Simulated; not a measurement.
Data:

```xyz
3
Lattice="3.6609 0.0000 0.0000 -1.8304 3.1704 0.0000 0.0000 0.0000 5.9642" Properties=species:S:1:pos:R:3 pbc="T T T"
Sn     0.0000     0.0000     0.0000
S      0.0000     2.1136     1.4797
S      1.8304     1.0568     4.4845
```

No spin polarisation.

Electron doping at 3.0×10^21 cm⁻³ (0.208 per cell), with a uniform compensating background at fixed cell and a 300 K Fermi–Dirac width.

All numbers come from DFT with r2SCAN+rVV10, PAW potentials and a 500 eV plane-wave cutoff, no SOC. Γ-centred 19×19×10 mesh, Fermi–Dirac width 0.0259 eV.

Predict the Fermi level from band edge and gap between the host's bands.

The Fermi level relative to the doped band's edge (positive inside the band; to 0.05 eV) comes out as +0.40 eV and the gap between the host's bands comes out as 1.68 eV.

Carriers are added with a uniform compensating background; total energy and stress of such cells depend on the potential's zero and are not compared; many-body gap narrowing is missing at this level. Stability against distortions was not tested. The cell was made from SnS2 in the CdI2 type structure (space group P-3m1, No. 164; layered, stacked along the Cartesian z axis) by this change: electrons 3.0×10^21 cm⁻³.
